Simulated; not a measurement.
Consider a periodic stack without vacuum, cubic SrTiO3 (1 1 1) on LaWN3 (0 0 1), 2 anions of the cut taken off so that formal charges cancel (film strained to the substrate, started from cuts of the bulks and a machine-learned relaxation; slabs La6W6N18 and Sr5O13Ti4, which can lie off the formulas): substrate slab La6W6N18, film Sr5O13Ti4, surface cells [[-1, -1], [0, -1]] and [[-1, 1], [-1, 0]], film strained by +2.4 and +2.4 %, outermost planes N/La and OSr/OSr as cut, which need not be the usual terminations and can put a slab off its formula. Its structure after relaxation with PBE:

```xyz
52
Lattice="5.7020 0.0001 0.1375 2.8516 4.9382 0.0230 2.3202 -0.6650 27.5954" Properties=species:S:1:pos:R:3 pbc="T T T"
La     6.0875     2.7781     3.2196
La     5.9239     2.9021    10.2045
W      6.0098     2.8921     6.7397
W      5.8097     2.9745    13.7325
N      7.4720     3.4871    13.1866
N      4.4968     4.0584    13.0860
N      5.4582     1.2020    13.4279
N      7.6638     2.2940     1.5414
N      4.8089     2.1725     1.3391
N      3.2030     0.1518     0.1927
La     5.9914    -0.3818     7.8463
La     5.8302    -0.5031    15.4173
W      5.8802    -0.3520    11.6077
W      6.0793    -0.4338     4.3150
N      1.9166     0.1697     3.3186
N      4.6456     0.3179     3.3797
N      3.1445     2.7462     3.6684
N      4.5358     3.6835     5.9259
N      7.3715     3.9443     6.0242
N      6.1902     1.3010     5.7757
La     3.0184     1.2975    12.5481
La     3.1810     1.1341     5.3679
W      3.3507     1.1304     1.7622
W      3.0971     1.2685     9.0915
N      4.6548     1.8584     8.2538
N      7.4657     2.2268     8.3374
N      2.8825    -0.4278     8.3691
N      4.3523     0.3472    10.7681
N      7.1971     0.7240    10.8369
N      3.2649     2.9811    10.5987
Sr     5.8474     3.2374    17.6639
O      8.4582     3.3702    17.3762
O      6.0153     0.9863    17.0213
Sr     2.8975     1.8992    19.8823
Ti     5.7680     0.0746    18.6999
O      6.9785     4.5689    19.4091
O      5.9236     1.7638    19.6240
O      4.2598     4.1345    19.4692
Sr     5.6983     0.2595    22.2266
Ti     5.7207     3.5726    21.0072
O      4.3833     2.6829    21.9446
O      2.7273     0.2954    21.7233
O      7.2328     2.9966    21.8731
Sr     5.8334     3.4610    24.4388
Ti     2.8867     1.8852    23.3295
O      7.0045     1.1482    24.0324
O      8.6049     3.4420    24.5662
O      4.0933     0.8641    24.1290
Sr     8.8337     1.9806    26.9886
Ti     6.1157     0.2710    25.7793
O      5.6597     1.8960    26.2395
O     10.5946     4.8487    26.3181
```

The relaxation set out from a geometry prepared with a machine-learned potential, and the structure above is one local minimum, with the in-plane cell held and forces under 0.04 eV/Å; the film can end far from its bulk form.

The numbers are results of PBE (plane waves to 420 eV, PAW), not measurements. Spin–orbit coupling is left out; the runs are not spin-polarised. Its k-point mesh 5×5×1, Fermi–Dirac width 0.05 eV.

Read off the relaxed structure above: the interface area, the period, the heights between the slabs at both interfaces, and the contacts across them.

The interface area is 28.2 Å². The period comes out as 27.52 Å and the heights between the nearest atoms of the two slabs at the two interfaces is 1.61 and 0.86 Å. The La–Sr contacts across the interfaces within 1.22 times the sum of covalent radii comes out as 4, mean 3.98 Å and the Sr–W contacts across the interfaces within 1.22 times the sum of covalent radii is 4, mean 4.06 Å. The N–Sr contacts across the interfaces within 1.22 times the sum of covalent radii is 3, mean 2.57 Å and the La–O contacts across the interfaces within 1.22 times the sum of covalent radii comes out as 2, mean 2.21 Å. The two interfaces comes out as unlike, so that offsets are their mean.
